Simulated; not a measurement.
A periodic model of amorphous In₂₄Al₆Zn₉O₅₄:

```xyz
93
Lattice="10.3870 -0.0044 -0.0028 -0.0044 10.6164 0.0012 -0.0028 0.0012 10.6119" Properties=species:S:1:pos:R:3 pbc="T T T"
In     6.5608     7.5272     6.3330
In     7.5104     7.9667     9.8800
In     6.7141     4.9920     0.2067
In     1.1171     7.4492     9.3997
In     0.7115     0.4213     4.7263
In     7.2225     7.2643     2.5355
In     2.1543     3.8445     8.8138
In     6.2211     4.2103     3.2298
In     7.6645     9.9167     4.3682
In     9.9842     7.5441     4.8021
In     2.4626     0.1539     9.3487
In     9.8663     9.5753     1.3969
In     4.9649     1.0405     4.1936
In     2.6314     8.9124     6.2084
In     7.6641     1.7184     6.4071
In     6.3209    10.3681     1.1793
In     5.5076     4.0889     6.5609
In     4.2521     6.9124     3.5239
In     8.0539     2.2307     0.0015
In     2.7525     5.8740     6.3025
In     9.4016     9.2671     7.6405
In     9.1768     5.2586     7.9573
In     0.8606     2.3840     0.7861
In     4.1669     2.1727     1.0636
Al     1.6571     7.0749     2.1920
Al     0.3711     4.5658     3.1575
Al     3.0588     1.3460     6.6131
Al    10.2710     1.8433     7.7593
Al     8.2746     4.8096     5.1899
Al     4.5058     6.5232     8.6780
Zn     2.6932    10.1741     2.2902
Zn     8.5654     2.1675     3.0609
Zn     5.1607     9.5524     8.2244
Zn     3.2734     3.6717     4.2732
Zn     5.1279     2.3716     9.0404
Zn     9.7313     5.3766     0.2804
Zn     0.3852     3.5381     5.5975
Zn     3.6315     5.1685     0.7572
Zn     4.1455     8.2089     0.5003
O      8.2375     9.7665     0.1627
O      5.0177     3.8232    10.5162
O      2.5670     3.5420     0.2798
O      8.1963     6.4887     0.7565
O      0.7542     9.5774     9.1088
O      0.4967     9.2033     5.8558
O      1.2072     1.4327     6.6125
O      9.0707     0.9910     4.7303
O      6.1327     1.3573    10.4723
O      5.9251     8.1017     4.2521
O      2.6176     7.3752     4.8053
O      7.0042     3.3815     5.0808
O      4.4771     0.3031     2.2490
O      0.5707     5.3400     9.2862
O      9.2789     7.3916     8.6693
O      0.6524     7.7305     0.8618
O      1.7757     4.1433     6.7610
O      6.1097     6.4296     9.3792
O      2.7089     5.6560     2.3835
O      4.2455     9.7658     9.9546
O      9.7400     5.7180     5.8993
O      9.3751     3.8304     4.0680
O      4.1535     2.4604     5.7376
O      6.4860     2.7274     7.8100
O      5.4903     5.8159     2.0118
O      7.0240     0.7175     2.9274
O      4.4401     5.1771     4.9442
O      8.3875     4.1376     9.7210
O      1.9557     7.3716     7.5145
O      1.4774     3.3523     3.8880
O      8.3695     8.4952     5.8339
O      3.3103     2.0115     8.4005
O      0.0749     4.1613     1.5087
O      3.0680     8.2398     2.1738
O      0.8601    10.1304     2.8563
O      2.3476     0.8808     0.7469
O      0.6195     2.2356     9.2794
O      0.3912     6.3716     3.2845
O      9.3551     3.2005     6.9985
O      4.6463     7.6360     7.2540
O      8.9624     0.6691     7.7847
O      4.0392     4.9828     7.9188
O      3.3439     6.7405    10.0366
O      6.9742     8.9745     8.0637
O      7.4480     3.4211     1.7134
O      6.0461     8.3314     1.0620
O      7.2445     5.5057     6.6961
O      3.5210    10.3583     7.3939
O      9.4798     1.3519     1.3154
O      6.2724     0.2661     5.6602
O      4.5889     2.8914     3.0133
O      2.9043     0.2455     4.9282
O      7.5218     5.7899     3.9404
O      8.8063     8.6128     3.0868
```

Method: PBE, scalar-relativistic without spin-orbit coupling (plane waves to 420 eV, PAW).

The cell was made by melting and quenching with the CHGNet potential and then relaxed with DFT. O atoms were pushed apart under 1.9 Å during the dynamics, to hinder bonds among them. The hot cell started wider than the set density and was brought back towards it in steps. It is the lowest in DFT energy of 4 quenches. It is a model cell: composition and starting density were chosen by hand, and all elements were melted together. No dispersion term was used. A short ab initio anneal came between quench and relaxation. Its density started from a set value of 6.20 and ended at 6.20 g/cm³. Cooling (nominally 88 K/ps over its main leg) ran many orders faster than in experiment, which tends to leave more defects and strain. One small periodic cell is one sample of the glass; other quenches scatter about these values. The volume was held where the preparation left it and the shape relaxed, at a PBE pressure of 3.8 GPa. Stress components on the final sampling reach 3.9 GPa.

Bonds are counted up to In-In 3.12 Å, In-Al 2.89 Å, In-Zn 2.90 Å, In-O 2.88 Å, Al-Al 2.66 Å, Al-Zn 2.67 Å, Al-O 2.18 Å, Zn-Zn 2.68 Å, Zn-O 2.58 Å, O-O 1.58 Å. Two cations that share two anions don't count as bonded, nor two that share one unless they lie closer than In-In 3.04 Å, In-Al 2.81 Å, In-Zn 2.82 Å, Al-Al 2.59 Å, Al-Zn 2.60 Å, Zn-Zn 2.61 Å.

Question: Give the coordination numbers, mean bond lengths and angles.

Answer: 
```json
{
  "Mean coordination of In by anions": "5.71 (1 with 4, 5 with 5, 18 with 6)",
  "Mean coordination of Al by anions": "4.33 (4 with 4, 2 with 5)",
  "Mean coordination of Zn by anions": "4.44 (6 with 4, 2 with 5, 1 with 6)",
  "Mean coordination of O": "3.76 (16 with 3, 35 with 4, 3 with 5)",
  "Mean In-O bond": "2.216 Å (spread 0.138 Å, 137 counted)",
  "Mean Zn-O bond": "2.046 Å (spread 0.136 Å, 40 counted)",
  "Mean Al-O bond": "1.822 Å (spread 0.067 Å, 26 counted)",
  "Bond angle at In": "mean 104.5°, spread 29.9°",
  "Bond angle at Al": "mean 108.4°, spread 20.1°",
  "Bond angle at Zn": "mean 106.7°, spread 23.0°",
  "Bond angle at O": "mean 109.3°, spread 18.2°"
}
```

Question: List the pairs of like atoms that count as bonded by the rules above.

Answer: There are none by these rules.
